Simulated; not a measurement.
**Nb2O5, response to strain**

The parent structure is Nb2O5 (space group C2/c, No. 15).

```
CELL_PARAMETERS angstrom
      6.39352    -2.44326     0.00000
      6.39352     2.44326     0.00000
     -1.37711     0.00000     5.37817
ATOMIC_POSITIONS crystal
  Nb 0.61795 0.10078 0.24543
  Nb 0.38205 0.89922 0.75457
  Nb 0.89922 0.38205 0.25457
  Nb 0.10078 0.61795 0.74543
  O  0.27600 0.13526 0.12799
  O  0.72400 0.86474 0.87201
  O  0.86474 0.72400 0.37201
  O  0.13526 0.27600 0.62799
  O  0.10577 0.89423 0.75000
  O  0.89423 0.10577 0.25000
  O  0.66271 0.55871 0.97660
  O  0.33729 0.44129 0.02340
  O  0.44129 0.33729 0.52340
  O  0.55871 0.66271 0.47660
```

Cartesian axes are those of the cell as printed.

Strains are applied to the cell and any free atomic positions relax.

All numbers come from PBEsol (plane waves to 420 eV, PAW, scalar-relativistic without spin-orbit coupling).

Notes on the quantities. pressure: mean of the normal stresses, compression positive; energy relative to the base: free energy F; band gap: an upper bound: an edge found on the path is not a true extremum; the base alone.

| variant | pressure | volume per atom | energy relative to the base | largest internal atomic displacement | band gap |
|---|---|---|---|---|---|
| base | 0.0 kbar | 12.00 Å³ | 0 meV/atom | – | 2.61 eV |
| uniaxial strain ε_xx = +1.24 % | -18.6 kbar | 12.15 Å³ | +1.6 meV/atom | 0.028 Å | 2.51 eV |
| uniaxial strain ε_xx = +1.99 % | -29.6 kbar | 12.24 Å³ | +4.1 meV/atom | 0.043 Å | 2.45 eV |
| tensor shear ε_xz = −0.60 % | -3.2 kbar | 12.00 Å³ | +0.3 meV/atom | 0.013 Å | 2.61 eV |

No phonon test of stability was made.

The program is an electronic-structure code.
